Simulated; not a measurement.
Take KI in the rock salt structure (space group Fm-3m, No. 225; a = 7.0056 Å) as the base. Axes: x, y, z lie along the cube axes.

Method: PBEsol, no spin-orbit coupling.

The change: an isotropic linear strain of −2.50 %; the atoms relax in the strained cell.

### Question
Predict the stress tensor and what it implies for the stiffness.

### Answer
Stress of the strained cell less that of the base (GPa, compression positive):
```
   1.12    0.00    0.00
   0.00    1.12    0.00
   0.00    0.00    1.12
```

Then B = −ΔP/(ΔV/V₀) with ΔV/V₀ = -0.0731 gives secant stiffness values (nonlinear terms included at this strain): B ≈ 15 GPa.

As a check, the harmonic strain energy −½ V₀ Δσ:ε is 11 meV/atom; the computed energy rise is 10 meV/atom.

No phonon test of stability was made.
